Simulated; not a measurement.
## ZnCu2SnS4: pressure series

Take ZnCu₂SnS₄ (space group I-4, No. 82; a = 5.4685 Å, c = 10.9351 Å) as the base.

Cell and atoms are relaxed at each pressure.

Computed with PBE, no spin-orbit coupling, earlier PAW set.

```
change            lattice parameter a  band gap
----------------  -------------------  --------
base                          5.468 Å      zero
pressure −2 GPa               5.526 Å      zero
pressure −1 GPa               5.495 Å      zero
pressure 3 GPa                5.395 Å   0.15 eV
pressure 5 GPa                5.353 Å   0.22 eV
pressure 7.5 GPa              5.307 Å   0.29 eV
pressure 10 GPa               5.266 Å   0.36 eV
```

Load acts through the strain it causes; cell and atoms are relaxed under it. No phonon test of stability was made. No other phases were tried under pressure. All final runs are without spin polarisation. Gaps under 0.05 eV, about the width of the smearing, are given as zero. The zero or small gap of ZnCu2SnS4 can change with the level of theory.
